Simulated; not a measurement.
# Unnamed-code run on CdTe (R3m, 2 atoms in the cell): self-consistent single point

Method of the run: PBE (plane waves, PAW; the unnamed code).

The input file:

Unnamed-code input:
```yaml
crystal:
  lattice:
    - [0.00000000, 3.24972000, 3.24972000]
    - [3.24972000, 0.00000000, 3.24972000]
    - [3.24972000, 3.24972000, 0.00000000]
  atoms:
    - { symbol: Cd, position_ang: [0.02887051, 0.02887051, 0.02887051] }
    - { symbol: Te, position_ang: [1.62486000, 1.62486000, 1.62486000] }
basis:
  ecutwfc: 420.0
kpoints:
  mp_grid: { grid: [7, 7, 7] }
hamiltonian:
  xc: pbe
  pseudopotentials: { kind: paw }
scf:
  occupations: { method: fermi_dirac, width: 0.05 }
output:
  forces: true
  eigenvalues: true
  stress: true
```

The program printed (abridged):

```
WARN dft: RAYON_NUM_THREADS=1 ignored (pool sized by the plan → 1); use --threads N
Pseudopotentials: kind: paw
Pseudopotential: Cd, paw, valence charge 20
Pseudopotential: Te, paw, valence charge 16
Crystal: 2 atoms, lattice volume = 68.639 Å³
Basis set: ecut = 420 eV, 1363 PW (Γ), exchange–correlation on 64×64×64 points (8 copies of the dense FFT grid, shifted against one another)
Bands: 22, of which v1, the nominal top of the filled ones, is band 18 counted from 1 (17 counted from 0)
Symmetry: 6 space group operations
Space group: R3m (ITA 160), of the structure as read, at distance tolerance 4.1e-5 Å
k-points: 44 of 343 (time reversal used)
Initial density: superposition of atomic densities (neutral atoms: chi_scale 0, normalization atom), corrected by the library's trained network
Initial wavefunctions: pseudopotential atomic-orbital guess
Eigensolver: davidson
Functional: x = pbe(κ = 0.804, μ = 0.2195149727645171), c = pbe(β = 0.06672455060314922)
SCF iter   1: F=—  HF=-15235.307174 eV  |F-HF|=—  |Δ(HF+E_count)|=         —  Δρ=1.41e-3  dr2=3.42e-3  ethr=1.77e-3  ⟨swp⟩=6.0  Hψ=4592  notcnv=0
all-band conjugate gradients solve this SCF's bands
preconditioner: auto → none
SCF iter   2: F=—  HF=-15235.306458 eV  |F-HF|=—  |Δ(HF+E_count)|=   7.15e-4  Δρ=5.39e-4  dr2=2.07e-4  ethr=9.50e-6  ⟨swp⟩=2.0  Hψ=1875  notcnv=0
SCF iter   3: F=—  HF=-15235.306512 eV  |F-HF|=—  |Δ(HF+E_count)|=   5.35e-5  Δρ=2.06e-4  dr2=3.08e-5  ethr=5.75e-7  ⟨swp⟩=3.0  Hψ=1769  notcnv=0
SCF iter   4: F=—  HF=-15235.306538 eV  |F-HF|=—  |Δ(HF+E_count)|=   2.61e-5  Δρ=7.45e-5  dr2=4.45e-6  ethr=8.56e-8  ⟨swp⟩=2.0  Hψ=1341  notcnv=0
SCF iter   5: F=—  HF=-15235.306549 eV  |F-HF|=—  |Δ(HF+E_count)|=   1.12e-5  Δρ=1.90e-5  dr2=2.02e-7  ethr=1.24e-8  ⟨swp⟩=2.0  Hψ=1365  notcnv=0
SCF iter   6: F=-15235.306550 eV  HF=-15235.306550 eV  |F-HF|=8.30e-9  |Δ(HF+E_count)|=   9.83e-7  Δρ=2.56e-6  dr2=3.72e-9  ethr=2.78e-10  ⟨swp⟩=6.7  Hψ=4235  notcnv=0
SCF 1 converged in 6 iterations: F = -15235.306550 eV  dr2 = 3.72e-9
SCF converged after 6 iterations
Free energy (F): -15235.306550 eV
Harris-Foulkes:  -15235.306550 eV  (|F-HF|=8.30e-9)
Internal energy: -15235.306544 eV  (E = F + TS)
E sigma→0 (E₀):  -15235.306547 eV
Entropy (-TS):   -0.000006 eV (-0.003 meV/atom)
Fermi energy:    7.751404 eV
--- Per-component energies (eV) ---
  E_band       = -793.381552
  E_kinetic    = 685.613324
  E_local      = -5438.641810  (includes V_loc(G=0)·N_el)
  E_nonlocal   = -276.773736
  E_hartree    = 2741.418770
  E_xc         = -301.087813
  E_vxc        = -325.857359  (∫ρ·V_xc dr)
  E_paw        = -8745.882629  (= ΣΔE_a)
  E_vpaw       = -920.561678  (= ΣTr[D̂ρ^β])
  E_aug_tail   = -0.000169  (compensation charges beyond the density's cutoff)
  E_ewald      = -3899.952482
  E_smearing   = -0.000006  (= −TS)
  E_closure    = 0.000000  (closes the sum)
  Σ components = -15235.306550   (vs F -15235.306550, Δ=0.00e0)
--- Forces (eV/Å), atoms counted from 1 ---
  atom   1  Cd    -0.14385335    -0.14385335    -0.14385335
  atom   2  Te     0.14384775     0.14384775     0.14384775
  max |Σ_I F_I| component: 5.60e-6 eV/Å
--- Stress (GPa, compression-positive) ---
        2.218982       0.458120       0.458120
        0.458120       2.218982       0.458120
        0.458120       0.458120       2.218982
  P = ⅓ Tr σ = 2.2190 GPa (22.190 kbar)
  The stress holds the Pulay correction. Without it, at fixed plane waves, as pw.x and ABINIT print it: P = 2.1824 GPa
--- Band table (eV; the first three rows and the last of 44) ---
  k-point 0: bands = ["-94.7560", "-55.8203", "-55.8179", "-55.8179", "-28.6650", "-28.6574", "-28.6574", "-28.6477", "-28.6477", "-3.7864", "-0.9337", "-0.8986", "-0.8986", "-0.6554", "-0.6554", "7.2912", "7.3638", "7.3638", "8.0893", "11.9462", [...]
  k-point 1: bands = ["-94.7560", "-55.8203", "-55.8179", "-55.8179", "-28.6649", "-28.6574", "-28.6574", "-28.6477", "-28.6476", "-3.7134", "-0.9179", "-0.8867", "-0.8402", "-0.6565", "-0.6556", "5.9270", "7.1266", "7.2025", "9.0645", "11.9672", [...]
  k-point 2: bands = ["-94.7560", "-55.8203", "-55.8179", "-55.8179", "-28.6648", "-28.6574", "-28.6573", "-28.6477", "-28.6475", "-3.5491", "-0.8870", "-0.8638", "-0.6596", "-0.6516", "-0.6374", "4.2854", "6.7903", "6.8902", "9.2874", "12.4680", [...]
  k-point 43: bands = ["-94.7560", "-55.8204", "-55.8179", "-55.8179", "-28.6650", "-28.6570", "-28.6570", "-28.6477", "-28.6476", "-3.3621", "-0.8204", "-0.8121", "-0.6617", "-0.6535", "-0.2787", "2.9931", "5.7916", "6.4164", "10.0109", "12.2101", [...]
```

The run converged in 6 iterations.

The starting cell has typed, rounded lattice constants, without a prior relaxation at this level. Its lattice was rescaled by up to half a per cent. One atom was moved a little off its site on purpose. Spin-orbit coupling is off. The unnamed code's pressure includes its estimate of the finite-basis (Pulay) stress.
